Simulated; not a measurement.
Task: Name crystals whose resistivity at 300 K lies between 5.9 and 9.1 μΩ·cm and whose logarithmic mean phonon energy lies between 32 and 50 meV, by PBEsol, DFPT electron-phonon coupling, linearised Boltzmann equation.

Result: Many crystals can fit; among those computed here:
- IrO2 (P4_2/mnm): 8.4 μΩ·cm, 47 meV
- NbB₂ (P6/mmm): 8.8 μΩ·cm, 33 meV
- Be2Ag (Fd-3m): 6.1 μΩ·cm, 32 meV
- ReB$_{2}$ (P6_3/mmc): 9.1 μΩ·cm, 35 meV

Metals; harmonic phonons alone scatter; means over directions. Halving the electron mesh moves these values by up to 10 %; q meshes are mostly untested. Some of the runs warned that the eigensolver left states short of its tolerance. Spin-orbit coupling is left out.

Formula and space group known from diffraction (Crystallography Open Database), not checked to be the room-temperature form: Be2Ag (Fd-3m), ReB2 (P6_3/mmc). The missing spin-orbit coupling matters most for IrO2 (P4_2/mnm), ReB2 (P6_3/mmc).
